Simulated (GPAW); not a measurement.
A self-consistent single point of Li2O (Fm-3m, 3 atoms in the cell) with GPAW.

Method of the run: LDA (Perdew-Wang 92), GPAW PAW datasets LDA (gpaw-data 1.0.1) (plane waves; GPAW).

```xyz
3
Lattice="0.0000 2.3088 2.3088 2.3088 0.0000 2.3088 2.3088 2.3088 0.0000" Properties=species:S:1:pos:R:3 pbc="T T T"
Li     1.1544     1.1544     1.1544
Li     3.4633     3.4633     3.4633
O      0.0000     0.0000     0.0000
```

Reference input (self-consistent single point, DFT PBE, plane waves, GPAW PAW datasets PBE (gpaw-data 1.0.1)): mode = pw; ecut = 950 eV; xc = PBE; kpts = 12 12 12; mesh shift (steps) = 0 0 0; occupations.name = fermi-dirac; occupations.width = 0.01 eV; nbands = -8; convergence.density = 1e-05 e/electron; convergence.energy = 1e-05 eV/electron; convergence.bands = -6; symmetry.symmorphic = false. This run's input differs from it in these lines:

```diff
@@ -14,3 +14,3 @@
 calc = GPAW(mode=PW(950),
-            xc='PBE',
+            xc='LDA',
             kpts={'size': (12, 12, 12), 'gamma': True},
```

Its files differ too (potentials: GPAW PAW datasets LDA (gpaw-data 1.0.1)).

Output, abridged:

```
     iter     time        total  log10-change:
                         energy   eigst   dens
iter:   1 --:--:--   -16.476314   +0.67
iter:   2 --:--:--   -16.275158   -1.74  -0.80
iter:   3 --:--:--   -15.828978   -1.78  -0.85
iter:   4 --:--:--   -15.768244   -2.25  -1.04
iter:   5 --:--:--   -15.751375   -2.37  -1.34
iter:   6 --:--:--   -15.753933   -3.50  -1.99
iter:   7 --:--:--   -15.751929   -4.10  -2.06
iter:   8 --:--:--   -15.751800   -4.71  -2.86
iter:   9 --:--:--   -15.751800   -6.74  -4.07
iter:  10 --:--:--   -15.751801c  -6.56  -4.04
iter:  11 --:--:--   -15.751800c  -6.71  -3.88
iter:  12 --:--:--   -15.751800c  -7.85c -4.59
iter:  13 --:--:--   -15.751800c -10.38c -5.57c
Converged after 13 iterations.

Dipole moment: (-0.000000, 0.000000, -0.000000) |e|*Ang

Energy contributions relative to reference atoms: (reference = -2427.125660)

Kinetic:        +17.167849
Potential:      -15.697532
External:        +0.000000
XC:             -17.433667
Entropy (-ST):   -0.000000
Local:           +0.211550
SIC:             +0.000000
--------------------------
Free energy:    -15.751800
Extrapolated:   -15.751800

Showing only first 2 kpts
 Kpt  Band  Eigenvalues  Occupancy
  0     2      0.98718    2.00000
  0     3      0.98718    2.00000
  0     4      6.21172    0.00000
  0     5     12.57840    0.00000

  1     2      0.87509    2.00000
  1     3      0.87509    2.00000
  1     4      6.44631    0.00000
  1     5     12.64979    0.00000

Fermi level: 2.31811

Gap: 4.807 eV
Transition (v -> c):
   [... lines left out ...]
Direct gap: 5.225 eV
Transition at: (s=0, k=0, n=3, [-0.00, -0.00, -0.00])
Energy (eV): -15.7518

Forces in eV/Ang:
  0 Li   -0.00000    0.00000   -0.00000
  1 Li    0.00000   -0.00000   -0.00000
  2 O    -0.00000    0.00000    0.00000

Stress tensor:
     0.020352     0.000000    -0.000000
     0.000000     0.020352    -0.000000
    -0.000000    -0.000000     0.020352
Stress (GPa, Voigt): [ 3.2608  3.2608  3.2608 -0.     -0.      0.    ]
```

The run converged in 13 iterations. GPAW prints stress with tension positive. Against the reference run the gap on the mesh goes from 4.974 to 4.807 eV.

At such cutoffs GPAW's stress carries a finite-basis (Pulay) error, which enters relaxed cells too; its log prints stress with tension positive.

The starting cell has typed, rounded lattice constants, without a prior relaxation at this level. Its lattice was rescaled by a random factor within 2.5 % of one.
